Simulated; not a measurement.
**Ca2ZnN2 (I4/mmm, No. 139), band gap**

Reference value: 1.6 eV (measured, temperature not stated, no zero-point or thermal correction; as tabulated in Kumar and Gautam (2023), arXiv:2209.12458).

Problem. Which of these levels comes closest to the reference?
(A) r²SCAN-D4
(B) PBEsol
(C) LDA
(D) HSE06

Solution. D, HSE06

| level (code) | value (eV) | cell (Å³/atom) | difference (eV) |
|---|---|---|---|
| LDA | 0.71 (indirect) | 16.26 | -0.89 |
| PBEsol | 0.67 | 15.63 | -0.93 |
| r²SCAN-D4 | 0.99 | 15.80 | -0.61 |
| HSE06 | 1.65 | 15.95 | +0.05 |

Closest of the ranked levels: HSE06 (+0.05 eV). Farthest off are PBEsol (-0.93 eV) and LDA (-0.89 eV), too close to rank since their cells differ. Of the ranked levels only HSE06 lands within 0.3 eV.

Density-functional gaps are differences of (generalised) Kohn–Sham levels of a static lattice; semilocal ones lie below quasiparticle gaps as a rule. Measured gaps hold zero-point and thermal shifts unless a correction is named.  PBEsol, r²SCAN-D4, HSE06: the gap is read on the k mesh or supercell of the run alone and can be too large. Values are at the level's own equilibrium cell; LDA at the measured cell; HSE06 at a fixed cell of 15.95 Å³/atom, which was not relaxed under HSE06 and is not that of the r²SCAN-D4 row. Cutoffs and k meshes differ between the levels. The program's density-functional and Hartree–Fock values are scalar-relativistic unless marked +SOC, with PAW data made under PBE.

Differences are worked out from the printed values.
